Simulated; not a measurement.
Model: Si(100) 2x1 dimer surface, one row of 4 dimers, 5 layers, bottom layer H-capped and fixed, every top atom capped by H; cell 7.7 x 15.3 Å; two neighbouring H replaced by OH; about 5 Å thick over the host's atoms, 24 atoms held; the lower dihydride is canted and the layers over it are shifted sideways by a few tenths of an Å, alike in all states. Computed with PBE-D3(BJ) (plane waves to 420 eV, PAW). Sampling: 2x1x1 k points. The slab states were run without spin polarisation. Slab thickness, cell and mesh are as stated and are not converged limits. Barriers come from a climbing-image nudged elastic band between relaxed ends, or a saddle search from its top (force threshold 0.05 eV/Å), without zero-point or thermal terms. The saddle order is not shown. The ends were relaxed from one prepared geometry each.

Elementary step: the surface fragment of TMA exchanges a second ligand with a neighbouring O-H group. It starts from the surface left by an earlier step (TMA exchanges a ligand with a surface O-H group and alkane forms), after CH4 has left. Bonds to break: O(64)-H(65), Al(a0)-C(a5). Bonds to form or keep: O(64)-Al(a0), H(65)-C(a5).

Relaxed start, atoms near the reaction:

```
atom     x (Å)   y (Å)   z (Å)
------  ------  ------  ------
Si(1)    1.687   4.494   7.591
Si(5)    1.078   6.401   6.349
H(30)    1.142   4.511   8.994
H(31)   -3.042   4.483   9.001
Si(32)   1.676   8.299   7.613
Si(34)  -3.452   8.304   7.690
Si(36)   1.044  10.230   6.420
H(60)    1.167  12.171   9.016
H(61)   -3.062  12.147   9.004
O(62)   -2.564   8.237   9.048
O(64)    0.706   8.171   9.084
H(65)    0.969   7.398   9.619
Al(a0)  -1.120   8.564  10.021
C(a5)   -0.839   7.096  11.311
H(a6)   -1.674   7.058  12.027
H(a7)   -0.813   6.106  10.825
H(a8)    0.077   7.197  11.914
C(a9)   -0.917  10.473  10.416
H(a10)  -0.888  11.088   9.506
H(a11)  -1.764  10.840  11.016
H(a12)   0.003  10.684  10.981
```

Task: What does the calculation give for this step?

Result: Barrier 0.48 eV forward and 1.32 eV back, reaction energy -0.84 eV.

Task: How long are the bonds that change, at the top of the path?

Result: 
| pair | start (Å) | top (Å) | end (Å) |
|---|---|---|---|
| O(64)-H(65) | 0.98 | 1.18 | 2.61 |
| O(64)-Al(a0) | 2.09 | 1.92 | 1.73 |
| H(65)-C(a5) | 2.50 | 1.51 | 1.10 |
| Al(a0)-C(a5) | 1.98 | 2.10 | 2.94 |

Here TMA is trimethylaluminium monomer, Al(CH3)3.
